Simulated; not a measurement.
Zr_O in metastable polar orthorhombic ZrO2 (start: the O(1) site; 96-site cell, 2×2×2 shifted sampling), charge +4. Calculation: PBE, PAW (plane waves to 420 eV).

```
Quantity                                                Value
--------------------------------------------  ---------------
total energy of the defect cell               -174030.3457 eV
total energy of the perfect cell              -170366.7750 eV
μ(Zr) in hcp Zr, atoms added +1                 -4183.8354 eV
μ(O) in O2 molecule in a box, atoms added −1     -564.9684 eV
Δμ(Zr), O-rich                                     -10.189 eV
Δμ(O), O-rich                                        0.000 eV
valence-band maximum on the cell's zero             10.814 eV
image correction with alignment                      1.860 eV
Fermi level above the maximum                         1.40 eV
```

Q: Work out the formation energy.

A: E_f = E(defect) − E(perfect) − Σ n μ + q (E_VBM + E_F) + E_corr = -3663.571 − (-3629.056) + (48.855) + (1.860) = 16.20 eV.
